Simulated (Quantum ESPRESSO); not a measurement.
Quantum ESPRESSO run on Hf₂Hg (I4/mmm, 3 atoms in the cell): self-consistent single point.

Method of the run: LDA (PZ), GBRV 1.5 ultrasoft (LDA) pseudopotentials (plane waves; Quantum ESPRESSO).

The change in words: lattice scaled by 0.98. Reference geometry:
```yaml
crystal:
  lattice:
    - [-1.65105, 1.65105, 5.75282]
    - [1.65105, -1.65105, 5.75282]
    - [1.65105, 1.65105, -5.75282]
  atoms:
    - { symbol: Hf, position: [0.66573, 0.66573, 0.00000] }
    - { symbol: Hf, position: [0.33427, 0.33427, 0.00000] }
    - { symbol: Hg, position: [0.00000, 0.00000, 0.00000] }
```

Reference input (self-consistent single point, DFT, LDA (PZ), plane waves, GBRV 1.5 ultrasoft (LDA) pseudopotentials): ecutwfc = 40 Ry; ecutrho = 320 Ry; occupations = smearing; smearing = gaussian; degauss = 0.0036749 Ry; potentials = {Hf: hf_lda_v1.uspp.F.UPF, Hg: hg_lda_v1.uspp.F.UPF}; K_POINTS = automatic 10 10 10 0 0 0; conv_thr = 1e-10 Ry; mixing_beta = 0.3. This run's input differs from it in these lines:

```diff
@@ -26,8 +26,8 @@
 CELL_PARAMETERS {angstrom}
-  -1.651054000     1.651054000     5.752822000
-   1.651054000    -1.651054000     5.752822000
-   1.651054000     1.651054000    -5.752822000
+  -1.618033000     1.618033000     5.637766000
+   1.618033000    -1.618033000     5.637766000
+   1.618033000     1.618033000    -5.637766000
 ATOMIC_POSITIONS {bohr}
-Hf    0.000000000    0.000000000   14.474645208
-Hf    0.000000000    0.000000000    7.267870839
+Hf    0.000000000    0.000000000   14.185153411
+Hf    0.000000000    0.000000000    7.122513978
 Hg    0.000000000    0.000000000    0.000000000
```

The program printed (abridged):

```
     Self-consistent Calculation

     iteration #  1     ecut=    40.00 Ry     beta= 0.30

     negative rho (up, down):  2.295E-01 0.000E+00

     total energy              =    -414.79655625 Ry
     estimated scf accuracy    <      29.24212217 Ry

     iteration #  2     ecut=    40.00 Ry     beta= 0.30

     negative rho (up, down):  2.259E-01 0.000E+00

     total energy              =    -423.54790235 Ry
     estimated scf accuracy    <      16.67248988 Ry

     iteration #  3     ecut=    40.00 Ry     beta= 0.30

     negative rho (up, down):  2.235E-01 0.000E+00

     total energy              =    -424.55876827 Ry
     estimated scf accuracy    <       1.43303562 Ry

   [... 12 blocks of this kind left out ...]

     iteration # 16     ecut=    40.00 Ry     beta= 0.30

     negative rho (up, down):  2.242E-01 0.000E+00

     total energy              =    -424.71626929 Ry
     estimated scf accuracy    <          1.9E-10 Ry

     iteration # 17     ecut=    40.00 Ry     beta= 0.30

     negative rho (up, down):  2.242E-01 0.000E+00
     End of self-consistent calculation

     Number of k-points >= 100: set verbosity='high' to print the bands.

     the Fermi energy is    16.1261 ev

!    total energy              =    -424.71626929 Ry
     estimated scf accuracy    <          1.0E-11 Ry
     smearing contrib. (-TS)   =      -0.00027951 Ry
     internal energy E=F+TS    =    -424.71598978 Ry

     convergence has been achieved in  17 iterations

     negative rho (up, down):  2.242E-01 0.000E+00

     Forces acting on atoms (cartesian axes, Ry/au):

     atom    1 type  1   force =     0.00000000    0.00000000   -0.00357827
     atom    2 type  1   force =     0.00000000    0.00000000    0.00357827
     atom    3 type  2   force =     0.00000000    0.00000000    0.00000000

     Total force =     0.005060     Total SCF correction =     0.000009

     negative rho (up, down):  2.242E-01 0.000E+00
          total   stress  (Ry/bohr**3)                   (kbar)     P=       46.96
   0.00031077   0.00000000   0.00000000           45.72        0.00        0.00
   0.00000000   0.00031077   0.00000000            0.00       45.72        0.00
   0.00000000   0.00000000   0.00033617            0.00        0.00       49.45

   JOB DONE.
```

The run converged in 17 iterations. Against the reference run the free energy rises by 7.1 meV/atom, the pressure goes from -3.67 to 4.70 GPa and the largest force goes from 0.013 to 0.092 eV/Å.

The starting cell comes from a database of computed structures (which also holds hypothetical and non-ambient phases and stackings), without a prior relaxation at this level. Its lattice was rescaled by a random factor within 2.5 % of one. For this run, on top of that: lattice scaled by 0.98. With a pressure of about 5 GPa the cell is away from its equilibrium volume at this level.

Cost on one core of a shared machine: roughly 6 min.
